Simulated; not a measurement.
Base system: AgBr in the rock salt structure (space group Fm-3m, No. 225; a = 5.7848 Å). Axes: x, y, z lie along the cube axes.

Calculations: r2SCAN (PAW; 500 eV plane waves; scalar-relativistic without spin-orbit coupling).

Modification: every lattice vector is shortened by 0.93 %, atoms relaxed at fixed cell.

Question: Predict the stress tensor and what it implies for the stiffness.

Answer: Stress of the strained cell less that of the base (GPa, compression positive):
```
   1.37    0.00    0.00
   0.00    1.37    0.00
   0.00    0.00    1.37
```

Then B = −ΔP/(ΔV/V₀) with ΔV/V₀ = -0.0276 gives secant stiffness values (nonlinear terms included at this strain): B ≈ 50 GPa.

No phonon test of stability was made.
